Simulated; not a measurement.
Take SrRuO3 (space group I4/mcm, No. 140; a = 5.482 Å, c = 7.903 Å; ferromagnetic; a cell from a computed database, its experimental status unchecked) as the base.

Level of theory: plane-wave PAW DFT at the PBEsol level (unnamed code 420 eV), no spin-orbit coupling.

One change was made to it. Results:

| quantity | base | after |
|---|---|---|
| c/a ratio | 1.442 | 1.391 |
| density | 6.62 g/cm³ | 6.90 g/cm³ |
| shortest interatomic distance | 1.972 Å | 1.906 Å |

Question: Which change produced these results?
A) Ru → Os
B) Sr → Y
C) O → S

Answer: B, Sr → Y. For comparison, the density in the other runs: O → S gives 4.93 g/cm³; Ru → Os gives 8.98 g/cm³.

Other magnetic orders, which the real material may have, were not ruled out. Stability against distortions was not tested. As relaxed here, YRuO3, SrRuS3 and SrOsO3 are hypothetical phases, not in the database extracts checked. No Hubbard U is applied, and correlation can decide whether such a compound is a metal. Spin-polarised in the final run: base; the other runs are not. SrRuS3 changed shape or symmetry markedly on relaxing and may have left the parent's structure type. SrRuS3 has a high density of states at the Fermi level and may be magnetic at this level.
